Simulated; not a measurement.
FeNi3: magnetic orders

Consider FeNi$_{3}$ in the Cu3Au type structure (space group Pm-3m, No. 221; a = 3.4891 Å; ferromagnetic).

Each order is relaxed in cell and atoms; arrows give the starting signs on the magnetic atoms.

All numbers come from PBEsol (plane waves to 420 eV, PAW, no spin-orbit coupling).

Notes on the quantities. energy relative to the base: σ→0; to 0.01 eV only: unlike meshes or grids.

| change | energy relative to the base | volume per atom |
|---|---|---|
| base | 0.00 eV/atom | 10.62 Å³ |
| non-magnetic | (withheld) | (withheld) |
| ↑↑↓↓↑↓↓↓ start, q = (0, 0, 1/2), 8 atoms | 0.00 eV/atom | 10.62 Å³ |
| ↑↓↑↓↓↑↑↑ start, q = (0, 0, 1/2), 8 atoms | 0.00 eV/atom | 10.62 Å³ |
| ↑↓↑↓↑↓↑↑ start, q = (0, 0, 1/2), 8 atoms | 0.00 eV/atom | 10.62 Å³ |
| ↑↑↑↑↑↓↓↓ start, q = (0, 1/2, 1/2), 8 atoms | 0.00 eV/atom | 10.62 Å³ |

Question: What belongs in the blanks?

Answer: 
- non-magnetic, energy relative to the base: +0.23 eV/atom
- non-magnetic, volume per atom: 10.23 Å³

Other magnetic orders, which the real material may have, were not ruled out. No phonon test of stability was made. Moments turned parallel, ending in the same ferromagnetic state as the base, for ↑↑↓↓↑↓↓↓ start, q = (0, 0, 1/2), 8 atoms, ↑↓↑↓↓↑↑↑ start, q = (0, 0, 1/2), 8 atoms, ↑↓↑↓↑↓↑↑ start, q = (0, 0, 1/2), 8 atoms and ↑↑↑↑↑↓↓↓ start, q = (0, 1/2, 1/2), 8 atoms; these rows therefore give no energy for an antiparallel order. Spin-polarised in the final run: base, ↑↑↓↓↑↓↓↓ start, q = (0, 0, 1/2), 8 atoms, ↑↓↑↓↓↑↑↑ start, q = (0, 0, 1/2), 8 atoms, ↑↓↑↓↑↓↑↑ start, q = (0, 0, 1/2), 8 atoms and ↑↑↑↑↑↓↓↓ start, q = (0, 1/2, 1/2), 8 atoms; the other runs are not.

The program is an electronic-structure code.
